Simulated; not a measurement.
Starting geometry of a relaxation of a model of amorphous B₃₂N₃₂H₁₀, as a machine-learned potential (CHGNet) left it. It is a model cell: composition and starting density were chosen by hand, and all elements were melted together. Formal charges leave 10 electrons over.

```
CELL_PARAMETERS angstrom
      8.91782     0.00000     0.00000
      0.00000     8.91782     0.00000
      0.00000     0.00000     8.91782
ATOMIC_POSITIONS crystal
  B  0.40436 0.93383 0.56415
  B  0.57467 0.30734 0.02655
  B  0.07166 0.24933 0.75032
  B  0.47303 0.27503 0.26994
  B  0.66057 0.78538 0.00231
  B  0.29225 0.06012 0.67367
  B  0.47104 0.80787 0.15109
  B  0.96097 0.57379 0.07765
  B  0.19790 0.20247 0.25161
  B  0.20720 0.50369 0.83919
  B  0.45292 0.59822 0.97359
  B  0.48692 0.41004 0.79006
  B  0.42311 0.07926 0.10539
  B  0.02475 0.75927 0.35207
  B  0.98233 0.36489 0.97545
  B  0.67431 0.06777 0.96563
  B  0.74903 0.83270 0.27855
  B  0.49147 0.23537 0.54711
  B  0.22267 0.66671 0.16897
  B  0.49398 0.53226 0.23386
  B  0.44344 0.51479 0.53057
  B  0.10999 0.18434 0.49622
  B  0.29687 0.73342 0.43012
  B  0.00803 0.22790 0.08908
  B  0.25194 0.73285 0.68786
  B  0.07289 0.72665 0.91447
  B  0.83061 0.80039 0.53786
  B  0.97451 0.03592 0.30233
  B  0.70973 0.50555 0.93250
  B  0.55953 0.73425 0.42981
  B  0.90167 0.06145 0.59844
  B  0.84754 0.89487 0.81632
  N  0.63994 0.82461 0.15948
  N  0.61319 0.64119 0.94689
  N  0.43824 0.09044 0.60278
  N  0.16509 0.29160 0.38608
  N  0.84373 0.92122 0.65653
  N  0.97094 0.85555 0.91448
  N  0.35104 0.17844 0.21110
  N  0.90370 0.20173 0.70647
  N  0.52665 0.56951 0.39430
  N  0.18240 0.72810 0.31232
  N  0.37214 0.49437 0.87604
  N  0.15474 0.65964 0.79120
  N  0.46929 0.38377 0.62740
  N  0.55831 0.14061 0.03027
  N  0.42796 0.83423 0.43677
  N  0.29846 0.62022 0.55837
  N  0.98172 0.08463 0.45776
  N  0.92054 0.87248 0.26005
  N  0.53139 0.39037 0.16244
  N  0.70716 0.80306 0.42924
  N  0.96154 0.71736 0.49188
  N  0.17078 0.16534 0.65544
  N  0.05993 0.11725 0.18492
  N  0.68931 0.91596 0.89161
  N  0.39620 0.64794 0.13545
  N  0.10326 0.64400 0.06063
  N  0.28840 0.89050 0.67638
  N  0.55987 0.24707 0.40165
  N  0.38246 0.92488 0.08633
  N  0.62646 0.37264 0.88095
  N  0.86699 0.49436 0.98411
  N  0.09781 0.37391 0.85079
  H  0.83791 0.18266 0.80120
  H  0.21118 0.54491 0.55439
  H  0.85174 0.29196 0.65617
  H  0.07709 0.35985 0.35650
  H  0.61657 0.91019 0.80197
  H  0.26922 0.91110 0.10028
  H  0.64184 0.32700 0.40581
  H  0.02542 0.66783 0.57319
  H  0.94552 0.86217 0.14746
  H  0.01394 0.94821 0.96815
```

Computed with PBE, scalar-relativistic without spin-orbit coupling (plane waves to 420 eV, PAW). Sampling: the zone centre alone; Fermi-Dirac width 0.02 eV; no spin polarisation. The cell is held.

Bonds are counted up to B-B 1.97 Å, B-N 1.92 Å, B-H 1.38 Å, N-N 1.70 Å, N-H 1.26 Å, H-H 0.90 Å. Two cations that share two anions don't count as bonded, nor two that share one unless they lie closer than B-B 1.80 Å.

What does the relaxation do?

The energy falls by 157 meV/atom in 39 steps, and the largest force component goes from 4.52 to 0.028 eV/Å. The run converged. Stress components of up to 6.3 GPa stay. Mean coordination at one set of cut-offs (metal atoms count anions alone where O, N, F or Cl are present): B 2.91 to 3.09, N 3.16 to 3.16, H 1.00 to 1.00. A later run seeded with moments lost them.

Which 12 atoms move most, and how (Å, apart from the cell's own change and a common shift)?


```csv
atom,dx,dy,dz
H68,1.86,-0.18,0.96
H65,-0.45,-0.44,1.61
H73,-0.95,1.43,-0.02
H67,-0.15,-0.81,1.09
H74,-0.81,-0.97,0.50
N50,-0.65,0.98,-0.07
B14,-0.06,-1.06,-0.51
N41,-0.86,-0.28,-0.37
B23,0.18,-0.61,-0.38
H70,-0.10,0.26,0.60
H72,0.26,0.29,-0.50
N42,-0.01,-0.57,-0.26
```
